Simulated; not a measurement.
Given:

```yaml
crystal:
  lattice:
    - [-1.88712, 1.88712, 6.29838]
    - [1.88712, -1.88712, 6.29838]
    - [1.88712, 1.88712, -6.29838]
  atoms:
    - { symbol: Sr, position: [0.64520, 0.64520, 0.00000] }
    - { symbol: Sr, position: [0.35480, 0.35480, 0.00000] }
    - { symbol: Cr, position: [0.00000, 0.00000, 0.00000] }
    - { symbol: O, position: [0.84356, 0.84356, 0.00000] }
    - { symbol: O, position: [0.15644, 0.15644, 0.00000] }
    - { symbol: O, position: [0.50000, 0.00000, 0.50000] }
    - { symbol: O, position: [0.00000, 0.50000, 0.50000] }
```

Spin-polarised, with starting moments of sign Sr0 Sr0 Cr+ O0 O0 O0 O0.

Computed with PBEsol, no SOC. Γ-centred 14×14×14 mesh, Fermi–Dirac width 0.05 eV.

Question: What space group does the calculation give?

Answer: I4/mmm (No. 139).

Question: What largest site moment does the calculation give?

Answer: 1.50 μB.

The cells carry an imposed strain or load. Whether these cells are dynamically stable was not tested. No Hubbard U is applied and the magnetic state is the run's own (Sr2CrO4 ferromagnetic); other magnetic orders, which need larger cells, were not tried and can change the gap. The cell was made from Sr2CrO4 (space group I4/mmm, No. 139; ferromagnetic; a cell from a computed database, its experimental status unchecked) by this change: isotropic strain +0.61 %.
